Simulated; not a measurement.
A bare Nb wire along [100], 9 atoms a period, relaxed period 3.109 Å, atoms relaxed at each strain.

| strain | energy (meV a period) | axial force (nN) |
|---|---|---|
| -0.015 | +24.8 | -1.78 |
| +0.015 | +23.1 | +1.49 |

Calculation: PBE (plane waves to 420 eV, PAW). Mesh 1×1×20. No spin polarisation, so a magnetic state wasn't tested. Isolated but for its images some 12 Å away. An idealised model, cut from the bulk lattice. Only distortions within the start's symmetry and period were free. Values not marked SOC lack spin–orbit coupling. Buckling under compression is shut out by symmetry and the short period. Energies are free energies at a Fermi–Dirac width of 0.05 eV, from the unstrained cell.

Largest distance between nuclei across the axis 6.2 Å.

Task: Work out the axial stiffness dF/dε in two ways, and what it means for a modulus.

Result: From the forces: (+1.49 − (-1.78))/0.030 = 109 nN. From the energies: (E₊ + E₋)/(ε² c) = 0.0479 eV/(0.015² × 3.109 Å) = 68.5 eV/Å = 110 nN. The two agree to within 1 %. A modulus needs an area, which is a convention at this size: a disc as wide as the nuclei (6.2 Å) gives 361 GPa, one 2.5 Å wider 183 GPa.
